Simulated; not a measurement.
Take ScF3 in the ReO3 type structure (space group Pm-3m, No. 221) as the base.

```
CELL_PARAMETERS angstrom
      4.02048     0.00000     0.00000
      0.00000     4.02048     0.00000
      0.00000     0.00000     4.02048
ATOMIC_POSITIONS crystal
  Sc 0.00000 0.00000 0.00000
  F  0.00000 0.00000 0.50000
  F  0.50000 0.00000 0.00000
  F  0.00000 0.50000 0.00000
```

Levels (PAW): PBEsol (420 eV, no spin-orbit coupling); r2SCAN (500 eV, without spin-orbit coupling); HSE06 (420 eV, no spin-orbit coupling).

One geometry, relaxed with PBEsol, under each level:

```json
[
 {"level": "PBEsol", "band gap": "6.26 eV", "lowest conduction level above the VBM at special points": "Γ 6.26 eV; X 6.30 eV; M 7.19 eV; R 7.86 eV", "pressure": "-0.01 GPa"},
 {"level": "r2SCAN", "band gap": "7.02 eV", "lowest conduction level above the VBM at special points": "Γ 7.02 eV; X 7.06 eV; M 7.91 eV; R 8.57 eV", "pressure": "0.74 GPa"},
 {"level": "HSE06", "band gap": "8.84 eV", "lowest conduction level above the VBM at special points": "Γ 8.84 eV; X 8.89 eV; M 9.80 eV", "pressure": "–"}
]
```

Single points use the geometry relaxed with PBEsol. Their cutoffs differ, which shifts pressures a little. The hybrid gap comes from the SCF mesh plus the semilocal run's edge points and a few special points and is an upper bound. No phonon test of stability was made. The base started in R32 and relaxed to Pm-3m at this level. The final runs are not spin-polarised.
